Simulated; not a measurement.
## CdI2: pressure series

Start from CdI2 in the CdI2 type structure (space group P-3m1, No. 164; a = 4.2465 Å, c = 6.8962 Å; layered, stacked along the Cartesian z axis).

Cell and atoms are relaxed at each pressure.

The values are results of r2SCAN+rVV10 (plane waves to 500 eV, PAW, without spin-orbit coupling), not measurements.

```tsv
P (GPa)	V (Å³/atom)
0.30	35.321
0.70	34.679
1.49	33.645
3.00	32.183
4.99	30.747
7.50	29.376
9.99	28.287
```

### Question
Fit a third-order Birch–Murnaghan equation of state.

### Answer
Least squares on P(V) = (3B₀/2)[(V₀/V)^(7/3) − (V₀/V)^(5/3)]·[1 + (3/4)(B₀′ − 4)((V₀/V)^(2/3) − 1)] gives V₀ = 35.78 Å³/atom, B₀ = 20 GPa and B₀′ = 6.4.

Between the base and pressure 1.5 GPa the gap moves from 2.76 eV to 2.70 eV, a mean slope of -40 meV/GPa.

With I present, leaving out spin-orbit coupling can change the band edges. Load acts through the strain it causes; cell and atoms are relaxed under it. Stability against distortions was not tested. Competing high-pressure phases were not computed.

The program is an electronic-structure code.
